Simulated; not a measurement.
Worked example: self-consistent single point of BaZrS₃ (Pnma, 20 atoms in the cell) in the unnamed code.

Computed with PBE+U, PAW files (plane waves; the unnamed code).

```yaml
crystal:
  lattice:
    - [7.17302, 0.00000, 0.00000]
    - [0.00000, 10.09605, 0.00000]
    - [0.00000, 0.00000, 7.10170]
  atoms:
    - { symbol: Ba, position: [0.04303, 0.25000, 0.00875] }
    - { symbol: Ba, position: [0.95697, 0.75000, 0.99125] }
    - { symbol: Ba, position: [0.45697, 0.75000, 0.50875] }
    - { symbol: Ba, position: [0.54303, 0.25000, 0.49125] }
    - { symbol: Zr, position: [0.00000, 0.00000, 0.50000] }
    - { symbol: Zr, position: [0.50000, 0.00000, 0.00000] }
    - { symbol: Zr, position: [0.50000, 0.50000, 0.00000] }
    - { symbol: Zr, position: [0.00000, 0.50000, 0.50000] }
    - { symbol: S, position: [0.99416, 0.25000, 0.56090] }
    - { symbol: S, position: [0.00584, 0.75000, 0.43910] }
    - { symbol: S, position: [0.50584, 0.75000, 0.06090] }
    - { symbol: S, position: [0.49416, 0.25000, 0.93910] }
    - { symbol: S, position: [0.21326, 0.96818, 0.78662] }
    - { symbol: S, position: [0.78674, 0.03182, 0.21338] }
    - { symbol: S, position: [0.28674, 0.03182, 0.28662] }
    - { symbol: S, position: [0.71326, 0.96818, 0.71338] }
    - { symbol: S, position: [0.71326, 0.53182, 0.71338] }
    - { symbol: S, position: [0.28674, 0.46818, 0.28662] }
    - { symbol: S, position: [0.78674, 0.46818, 0.21338] }
    - { symbol: S, position: [0.21326, 0.53182, 0.78662] }
```

Reference input (self-consistent single point, DFT, PBE, plane waves, PAW files): kpoints.mp_grid.grid = 3 2 3; kpoints.mp_grid.shift = 0.5 0.5 0.5; hamiltonian.xc = pbe; hamiltonian.pseudopotentials = {kind: paw} (the program's default PAW files); scf.occupations.method = fermi_dirac; scf.occupations.width = 0.05 eV. This run's input differs from it in these lines:

Unnamed-code input:
```diff
@@ -31,2 +31,6 @@
   pseudopotentials: { paw: { folder: ./paw }, kind: paw }
+  hubbard:
+    sites:
+      - { species: Zr, l: d, u_eff: 2.0 }
+    projectors: ortho-atomic
 scf:
```

Output (repeated stretches shortened):

```
SCF iter   1: F=—  HF=-51390.052316 eV  |F-HF|=—  |Δ(HF+E_count)|=         —  Δρ=2.81e-2  dr2=7.16e0  ethr=3.10e-3  ⟨swp⟩=9.2  Hψ=1998  notcnv=0
all-band conjugate gradients solve this SCF's bands
preconditioner: auto → Resta (q_TF=auto, 2.246 Å⁻¹)
SCF iter   2: F=—  HF=-51388.700330 eV  |F-HF|=—  |Δ(HF+E_count)|=    1.35e0  Δρ=1.57e-2  dr2=1.75e0  ethr=3.10e-3  ⟨swp⟩=3.0  Hψ=663  notcnv=0  defer=45
   [... lines left out ...]
SCF iter   6: F=—  HF=-51388.528332 eV  |F-HF|=—  |Δ(HF+E_count)|=   5.54e-4  Δρ=7.74e-5  dr2=7.34e-5  ethr=4.85e-7  ⟨swp⟩=2.0  Hψ=655  notcnv=0  defer=45
SCF iter   7: F=—  HF=-51388.528751 eV  |F-HF|=—  |Δ(HF+E_count)|=   4.19e-4  Δρ=1.85e-5  dr2=2.49e-6  ethr=4.59e-8  ⟨swp⟩=2.0  Hψ=544  notcnv=0  defer=45
SCF iter   8: F=—  HF=-51388.528752 eV  |F-HF|=—  |Δ(HF+E_count)|=   1.48e-6  Δρ=4.82e-6  dr2=2.08e-7  ethr=1.56e-9  ⟨swp⟩=2.0  Hψ=595  notcnv=0  defer=45
SCF iter   9: F=-51388.528752 eV  HF=-51388.528752 eV  |F-HF|=6.96e-9  |Δ(HF+E_count)|=   6.06e-8  Δρ=1.56e-6  dr2=1.94e-8  ethr=6.25e-11  ⟨swp⟩=17.0  Hψ=2353  notcnv=0
SCF 1 converged in 9 iterations: F = -51388.528752 eV  dr2 = 1.94e-8
Free energy (F): -51388.528752 eV
Internal energy: -51388.528752 eV  (E = F + TS)
E sigma→0 (E₀):  -51388.528752 eV
Entropy (-TS):   -0.000000 eV (-0.000 meV/atom)
Fermi energy:    7.895569 eV
--- Forces (eV/Å), atoms counted from 1 ---
  atom   1  Ba     0.04704690     0.00000000     0.00712322
  atom   2  Ba    -0.04704690     0.00000000    -0.00712322
  atom   3  Ba    -0.04704690     0.00000000     0.00712322
  atom   4  Ba     0.04704690     0.00000000    -0.00712322
  atom   5  Zr     0.00000000     0.00000000     0.00000000
  atom   6  Zr    -0.00000000     0.00000000    -0.00000000
  atom   7  Zr    -0.00000000     0.00000000    -0.00000000
  atom   8  Zr    -0.00000000     0.00000000     0.00000000
   [... lines left out ...]
--- Stress (GPa, compression-positive) ---
       -0.499685       0.000000       0.000000
        0.000000      -0.512576       0.000000
        0.000000       0.000000      -0.500017
  P = ⅓ Tr σ = -0.5041 GPa (-5.041 kbar)
  The stress holds the Pulay correction. Without it, at fixed plane waves, as pw.x and ABINIT print it: P = -0.5166 GPa
Occupation matrices written to occupation_matrices
```

The run converged in 9 iterations. Against the reference run the pressure goes from -1.23 to -0.50 GPa, the largest force goes from 0.058 to 0.086 eV/Å and the gap on the mesh goes from 1.529 to 1.759 eV.

The starting cell comes from a database of computed structures (which also holds hypothetical and non-ambient phases and stackings), without a prior relaxation at this level. Its lattice was rescaled by a random factor within 2.5 % of one. Spin polarisation is off. The U value is a test value, and with U on an open shell several self-consistent states can exist. The unnamed code's pressure includes its estimate of the finite-basis (Pulay) stress. The shifted mesh does not hold Γ, so a gap read on it misses any band edge there.
